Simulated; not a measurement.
Here is the system:

End structure of a slab of composition Te2W (6 atoms a cell, 4.2 Å from the lowest to the highest atom), a constructed model, named by its composition alone, at the in-plane lattice given:

```yaml
crystal:
  lattice:
    - [3.49600, 0.00000, 0.00000]
    - [0.00000, 6.28200, 0.00000]
    - [0.00000, 0.00000, 21.50000]
  atoms:
    - { symbol: Te, position: [0.50000, 0.80150, 0.37093] }
    - { symbol: Te, position: [0.00000, 0.29370, 0.39955] }
    - { symbol: W, position: [0.00000, 0.89944, 0.46370] }
    - { symbol: W, position: [0.50000, 0.54342, 0.47337] }
    - { symbol: Te, position: [0.50000, 0.14917, 0.53752] }
    - { symbol: Te, position: [0.00000, 0.64137, 0.56613] }
```

Model: 6-atom slab, 9x5x1 mesh, Fermi-Dirac 0.1 eV, dipole correction, all atoms relaxed; symmetry of the start imposed; no spin, no spin-orbit, no U.

Question: What work function of the top face does PBE give?

Answer: 4.42 eV
